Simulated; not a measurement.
Given:

```xyz
2
Lattice="0.0693 3.3108 3.3108 3.3108 0.0693 3.3108 3.3108 3.3108 0.0693" Properties=species:S:1:pos:R:3 pbc="T T T"
Te     0.0000     0.0000     0.0000
Pb     3.3455     3.3455     3.3455
```

All values below come from r2SCAN with spin-orbit coupling, rigid bands (plane waves, PAW). Condition of this run: uniaxial stress along [111] of -1 GPa (compression positive) (the target of the relaxation). How the cell was made: cell and atoms relaxed with r2SCAN, then loaded as said.

**Question.** Is this a good metal at this level?

**Answer.** No. No gap is resolved, and few carriers conduct, as in a semimetal or a zero-gap semiconductor. N(E_F) = 0.0038 states/eV a cell at 300 K and the Drude plasma energy along each Cartesian axis is 0.196 eV, far under that of a simple or noble metal.
